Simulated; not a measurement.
Consider a (10-10) superlattice of 4 layers of ZnS and 4 of ZnSe (both in the wurtzite type), in-plane lattice that of ZnS; the cell holds Zn16S8Se8 (ZnS and ZnSe held in this type, which need not be the stable form). Offsets are the edge of ZnSe less that of ZnS.

Values marked by level come from PBE (plane waves to 420 eV, PAW); HSE06 (plane waves to 420 eV, PAW); HSE06 with spin-orbit coupling (plane waves to 420 eV, PAW). Geometries and values that name no level are of the first. Values not marked SOC have no spin–orbit coupling; PBE gaps are too small against experiment. Its k-point mesh 6×4×1, Fermi–Dirac width 0.01 eV. HSE06 ran on meshes of its own (5×3×3, 5×3×1); its edges and gaps are taken over the mesh and over extra points off it, mostly where PBE has its edges.

Q: Predict its period, gap and band alignment.

A: 
| Quantity | Value |
|---|---|
| period | 27.95 Å |
| in-plane lattice vector | 3.845 Å |
| strain of bulk ZnSe held on this lattice, in plane and along the normal | -5.01 and -5.13 %, then +4.42 % |
| PBE gap of the superlattice over the mesh and listed points off it | 1.33 eV |
| HSE06+SOC gap of the superlattice over the mesh and listed points off it | 2.36 eV |
| valence offset, ZnSe less ZnS (PBE) | +0.72 eV |
| valence offset, ZnSe less ZnS (HSE06 edges on the PBE line-up) | +0.81 eV |
